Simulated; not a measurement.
For 1T (CdI2-type) MgBr2, PBE (plane waves, PAW) gives:

- lattice constant a: 3.883 Å
- c axis length: 7.250 Å

What does HSE06-D3(BJ) (plane waves, PAW) give for the same quantities?


- lattice constant a: 3.788 Å (shrinks by 2.4 %)
- lattice parameter c: 6.148 Å (shrinks by 15 %)

Changes are worked out from the printed values.

Unless a cell is named, each level is at its own relaxed cell (PBE 31.55, HSE06-D3(BJ) 25.47 Å³/atom).

Caveats: the cell comes from a level without a dispersion term, which matters for the spacing of layers, chains or molecules (PBE). The program's density-functional and Hartree–Fock values are scalar-relativistic unless marked +SOC, with PAW data made under PBE.
